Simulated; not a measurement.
Take Pb in the fcc (Cu type) structure (space group Fm-3m, No. 225; a = 5.0341 Å) as the base. Axes: x, y, z lie along the cube axes.

(Cell as relaxed with PBE.)

Levels (PAW, earlier PAW set): PBE (420 eV, scalar-relativistic without spin-orbit coupling); r2SCAN (500 eV, no spin-orbit coupling).

Each level relaxes its own structure.

```csv
base,PBE,r2SCAN
volume per atom,31.89 Å³,31.09 Å³
lattice parameter a,5.034 Å,4.991 Å
band gap,zero,zero
```

It is then changed as follows: a free-standing slab of 2 layers (2 atoms, 1 a layer) is cut normal to [111], with 15 Å of vacuum and the in-plane cell held at bulk.

| quantity | PBE | r2SCAN |
|---|---|---|
| shortest interatomic distance | 3.339 Å | (withheld) |
| excess energy per area of both faces (slab less bulk energy over the cell's area: twice a surface energy) | 0.41 J/m² | (withheld) |
| band gap | zero | (withheld) |

### Question
Predict the r2SCAN column.

### Answer

- shortest interatomic distance, r2SCAN: 3.294 Å
- excess energy per area of both faces (slab less bulk energy over the cell's area: twice a surface energy), r2SCAN: 0.42 J/m²
- band gap, r2SCAN: zero

PBE's shortest interatomic distance lies 0.045 Å above r2SCAN's (1.4 %); the two agree on the band gap. Neither level is exact; r2SCAN is the comparison here, not a measurement.

The excess energy carries the mismatch between the slab's and the bulk's meshes. No phonon test of stability was made.
